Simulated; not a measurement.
What uniaxial strain ε_xx = −3.90 % does to InP

Take InP in the zinc blende structure (space group F-43m, No. 216; a = 5.960 Å) as the base. Axes: x, y, z lie along the cube axes.

Now apply this change: uniaxial strain ε_xx = −3.90 %, all other strain components held at zero; the atoms relax in the strained cell.

The values are results of PBE (PAW, spin-orbit coupling left out), earlier PAW set, not measurements. Γ-centred 10×10×10 mesh, Fermi–Dirac width 0.05 eV.

The volume per atom falls by 1.03 Å³ to 25.43 Å³ and the energy increases by 11 meV/atom. The pressure (mean of the normal stresses, compression positive) goes from zero to 2.56 GPa and the band gap goes up by 0.09 eV to 0.53 eV. The gap character is still direct at Γ and the electron mass becomes 0.045 mₑ along x, 0.055 mₑ across (at Γ) (base: 0.037 mₑ (at Γ)). The hole mass is 0.045 mₑ along x, 0.42 mₑ across (at Γ) and the valence-band top at Γ (three highest levels, from the VBM) changes from 0.00, 0.00, 0.00 eV to 0.00, -0.17, -0.17 eV. The stress (xx, yy, zz, yz, xz, xy; compression positive) is (3.53, 2.07, 2.07, 0.00, 0.00, 0.00) GPa.

Final structure:

```
CELL_PARAMETERS angstrom
      0.00000     2.97990     2.97990
      2.86368     0.00000     2.97990
      2.86368     2.97990     0.00000
ATOMIC_POSITIONS crystal
  P  0.75000 0.75000 0.75000
  In 0.00000 0.00000 0.00000
```

Effective masses come from finite differences of ±0.01 Å⁻¹. No phonon test of stability was made. k-point labels follow each cell's own Brillouin zone.
